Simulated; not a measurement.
Results of HSE06 (PAW) for antifluorite Li2Te.

Run with plane-wave cutoff 460 eV, 8×8×8 k mesh, Fermi–Dirac smearing 0.01 eV, scalar-relativistic PAW data made under PBE.

Pressure at four volumes; x = ln(V/22.675 Å³). One pressure is withheld.

```json
[
 {"V (Å³/atom)": "21.542", "x": "-0.0513", "P (GPa)": "1.553"},
 {"V (Å³/atom)": "22.675", "x": "0.0000", "P (GPa)": "0.003"},
 {"V (Å³/atom)": "23.242", "x": "0.0247", "P (GPa)": "-0.641"},
 {"V (Å³/atom)": "23.809", "x": "0.0488", "P (GPa)": "?"}
]
```

**Question.** Pass a parabola P(x) through the three rows shown, estimate the bulk modulus and its pressure derivative near zero pressure, and predict the withheld pressure.

**Answer.** Slopes between the rows: (0.003 − (1.553))/(0.0000 − (-0.0513)) = -30.21 and (-0.641 − (0.003))/(0.0247 − (0.0000)) = -26.07 GPa. Their difference over the span 0.0760 is c = 4.14/0.0760 = 54.5 GPa, so P(x) = 1.553 + (-30.21)(x − (-0.0513)) + 54.5 (x − (-0.0513))(x − (0.0000)). At the middle row B = −dP/dx = −[-30.21 + 54.5 × 0.0513] = 27.4 GPa, and B′ = dB/dP = 2c/B = 4.0. At x = 0.0488 the parabola gives -1.205 GPa; the run gives -1.210 GPa. The Birch–Murnaghan fit to the energies at all volumes has B0 = 27.3 GPa and B′ = 3.9.

Spin–orbit coupling is not included.

The program is a quantum-chemistry and plane-wave code.
